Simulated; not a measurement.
Take CdS in the wurtzite structure (space group P6_3mc, No. 186) as the base.

```xyz
4
Lattice="4.0741 0.0000 0.0000 -2.0371 3.5283 0.0000 0.0000 0.0000 6.6367" Properties=species:S:1:pos:R:3 pbc="T T T"
Cd     0.0000     2.3522     0.0025
Cd     2.0371     1.1761     3.3209
S      0.0000     2.3522     2.4995
S      2.0371     1.1761     5.8179
```

Cartesian axes are those of the cell as printed.

The values are results of LDA, without spin-orbit coupling, not measurements.

The change: every lattice vector is stretched by 2.40 %, atoms relaxed at fixed cell.

Q: Predict the stress tensor and what it implies for the stiffness.

A: Stress of the strained cell less that of the base (GPa, compression positive):
```
  -4.09    0.00    0.00
   0.00   -4.09    0.00
   0.00    0.00   -4.10
```

Then B = −ΔP/(ΔV/V₀) with ΔV/V₀ = 0.0737 gives secant stiffness values (nonlinear terms included at this strain): B (at held cell shape, above the free-shape value) ≈ 56 GPa.

As a check, the harmonic strain energy −½ V₀ Δσ:ε is 22 meV/atom; the computed energy rise is 24 meV/atom.

No phonon test of stability was made.
